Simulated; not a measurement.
## A self-consistent single point of MoS2 (P6_3/mmc, 6 atoms in the cell) with the unnamed code

Computed with HSE06, default PAW files made with PBE (plane waves; the unnamed code).

Input as run:

Unnamed-code input:
```yaml
crystal:
  lattice:
    - [3.196260, 0.000000, 0.000000]
    - [-1.598130, 2.768042, 0.000000]
    - [0.000000, 0.000000, 13.223197]
  atoms:
    - { symbol: Mo, position_ang: [0.000000, 0.000000, 3.305799] }
    - { symbol: Mo, position_ang: [0.000000, 0.000000, 9.917398] }
    - { symbol: S, position_ang: [-0.000002, 1.845362, 4.862698] }
    - { symbol: S, position_ang: [1.598132, 0.922680, 8.360499] }
    - { symbol: S, position_ang: [1.598132, 0.922680, 11.474297] }
    - { symbol: S, position_ang: [-0.000002, 1.845362, 1.748900] }
basis:
  ecutwfc: 420.0 eV
kpoints:
  mp_grid: { grid: [6, 6, 1] }
hamiltonian:
  xc: hse06
  pseudopotentials: { kind: paw }
scf:
  occupations: { method: fixed }
output:
  forces: true
  eigenvalues: true
  stress: true
```

The program printed (abridged):

```
WARN the atoms were moved onto the symmetric positions of the space group found under crystal.symmetry.tolerance 1.0e-5 (fractional …
WARN output.stress: scf.convergence.dr2_threshold = 1e-7 eV (the SCF's general default) is looser than the 6e-10 eV advised for a printed stress (1e-10 eV for …
WARN output.stress: scf.exx.energy_threshold = 1e-6 eV is looser than the 6e-8 eV advised for a stress under a hybrid functional (1e-8 eV for each atom of the …
WARN dft: RAYON_NUM_THREADS=1 ignored (pool sized by the plan → 1); use --threads N
Pseudopotentials: kind: paw
Pseudopotential: Mo, paw, valence charge 14
Pseudopotential: S, paw, valence charge 6
davidson cushion auto → on  (no smearing: the cushion is to keep the highest requested band from converging to the state above it …
Crystal: 6 atoms, lattice volume = 116.991 Å³
Basis set: ecut = 420 eV, 2325 PW (Γ), exchange–correlation on 48×48×180 points (8 copies of the dense FFT grid, shifted against one another)
Bands: 32, of which v1, the nominal top of the filled ones, is band 26 counted from 1 (25 counted from 0)
Symmetry: 24 space group operations
Space group: P63/mmc (ITA 194), of the structure as read, at distance tolerance 4.9e-5 Å
k-points: 7 of 36
PAW frozen core: Mo, regenerated for the run's functional, and the local potential with it
PAW frozen core: S, regenerated for the run's functional, and the local potential with it
Initial density: superposition of atomic densities (neutral atoms: chi_scale 0, normalization atom), corrected by the library's trained network
Initial wavefunctions: pseudopotential atomic-orbital guess
Eigensolver: davidson
Functional: x = pbe(κ = 0.804, μ = 0.2195149727645171), c = pbe(β = 0.06672455060314922), warm-up for x = pbe(κ = 0.804, μ = 0.2195149727645171) + 0.25 (exact − pbe) at short range (hse, ω = 0.20786987370883472 Å⁻¹), c = pbe(β = [...]
   [... inner SCF lines left out ...]
SCF 1 stopped early in 5 iterations: F = -13525.596247 eV  dr2 = 2.06e-5
Functional: x = pbe(κ = 0.804, μ = 0.2195149727645171) + 0.25 (exact − pbe) at short range (hse, ω = 0.20786987370883472 Å⁻¹), c = pbe(β = 0.06672455060314922); HSE06 as pw.x's `hse` composes it (authors' and Libxc's form: `xc: wpbeh`)
Exchange kernel: α = 0.2500, screened, ω = 0.2079 Å⁻¹, Wigner–Seitz truncation, v(0) = 1030.4360 eV·Å³, q-mesh 6×6×1, nearest image of the exchange supercell L = 13.22 Å, pair-density grid 15×15×60, without the augmentation charges, whose exchange [...]
SCF 2 stopped early in 7 iterations: F = -13531.583198 eV  dr2 = 2.88e-6
hybrid outer 1: dexx = +2.104e-2 eV, tail = 2.87e-5 eV
Exchange kernel: α = 0.2500, screened, ω = 0.2079 Å⁻¹, Wigner–Seitz truncation, v(0) = 1030.4360 eV·Å³, q-mesh 6×6×1, nearest image of the exchange supercell L = 13.22 Å, pair-density grid 15×15×60, without the augmentation charges, whose exchange [...]
SCF 3 converged in 7 iterations: F = -13531.583224 eV  dr2 = 2.03e-9
hybrid outer 2: dexx = +4.452e-6 eV, tail = 2.46e-8 eV, Δε = 2.52e-3 eV (about 6.59e-5 eV left of the loop's levels), ΔF = 1.14e-3 eV/Å (tail 3.39e-4)
hybrid SCF converged: 2 outer / 14 inner (+5 warm-up), last move |dexx| = 4.45e-6 eV, tail = 2.46e-8 eV
Stability not checked (fock_operator)
Free energy (F): -13531.583224 eV
Frozen-core exchange: fock
Harris-Foulkes:  -13531.583224 eV  (|F-HF|=1.24e-9)
Internal energy: -13531.583224 eV  (E = F + TS)
E sigma→0 (E₀):  -13531.583224 eV
Fermi energy:    8.977123 eV
--- Per-component energies (eV) ---
  E_band       = -472.426034
  E_kinetic    = 1304.921264
  E_local      = -4568.064209  (includes V_loc(G=0)·N_el)
  E_nonlocal   = 393.780052
  E_hartree    = 1795.583202
  E_xc         = -606.154542
  E_vxc        = -645.187536  (∫ρ·V_xc dr)
  E_exx        = -128.553426  (= α·E_x^exact, valence–valence)
  E_paw        = -8827.594285  (= ΣΔE_a)
  E_vpaw       = -291.937359  (= ΣTr[D̂ρ^β])
  E_aug_tail   = 0.000082  (compensation charges beyond the density's cutoff)
  E_ewald      = -2894.249479
  E_core_change = -1.251883  (= ΣΔE_core)
  E_smearing   = -0.000000  (= −TS)
  E_closure    = 0.000000  (closes the sum)
  Σ components = -13531.583224   (vs F -13531.583224, Δ=1.82e-12)
--- Forces (eV/Å), atoms counted from 1 ---
  atom   1  Mo     0.00000000     0.00000000     0.00000000
  atom   2  Mo     0.00000000    -0.00000000     0.00000000
  atom   3  S      0.00000000    -0.00000000    -0.51254992
  atom   4  S      0.00000000     0.00000000     0.51254992
  atom   5  S      0.00000000     0.00000000    -0.51254992
  atom   6  S      0.00000000    -0.00000000     0.51254992
  max |Σ_I F_I| component: 4.63e-18 eV/Å
--- Stress (GPa, compression-positive) ---
       -5.057089       0.000000       0.000000
        0.000000      -5.057089       0.000000
        0.000000       0.000000      -3.479612
  P = ⅓ Tr σ = -4.5313 GPa (-45.313 kbar)
  The stress holds the Pulay correction. Without it, at fixed plane waves, as pw.x and ABINIT print it: P = -4.5492 GPa
--- Band table (eV; the first three rows and the last of 7) ---
  k-point 0: bands = ["-56.4097", "-56.4097", "-29.1276", "-29.1275", "-28.8975", "-28.8975", "-28.8975", "-28.8975", "-7.2309", "-7.1182", "-5.8129", "-5.6167", "1.8442", "2.4361", "5.4253", "5.4253", "5.4322", "5.4322", "5.7435", "6.7481", [...]
  k-point 1: bands = ["-56.3990", "-56.3990", "-29.1062", "-29.1061", "-29.0085", "-29.0085", "-28.9229", "-28.9228", "-6.8005", "-6.6914", "-5.6309", "-5.4587", "2.3137", "2.8828", "4.5999", "4.6104", "4.8950", "5.4375", "5.8708", "5.8855", [...]
  k-point 2: bands = ["-56.3776", "-56.3776", "-29.2254", "-29.2253", "-29.0627", "-29.0626", "-28.9733", "-28.9733", "-5.7981", "-5.7134", "-5.2123", "-5.1036", "2.4732", "2.6621", "3.6646", "3.9436", "3.9473", "4.0965", "5.2303", "5.2595", [...]
  k-point 6: bands = ["-56.3614", "-56.3614", "-29.2153", "-29.2153", "-29.1828", "-29.1828", "-29.0302", "-29.0301", "-4.8624", "-4.8624", "-4.7652", "-4.7652", "2.4488", "2.4488", "3.2220", "3.3422", "3.9069", "3.9069", "4.4072", "4.4072", [...]
```

The run converged, with 19 iterations in all over 3 SCF loops.

The starting cell comes from a database of computed structures (which also holds hypothetical and non-ambient phases and stackings), without a prior relaxation at this level. Its layers are stacked with Mo above Mo, unlike in natural 2H molybdenite, which has the same space group but Mo above S. Its lattice was rescaled by a random factor within 2.5 % of one. With a pressure of about -5 GPa the cell is away from its equilibrium volume at this level. The unnamed code's pressure includes its estimate of the finite-basis (Pulay) stress.

Cost on one core of a shared machine: roughly 40 s.
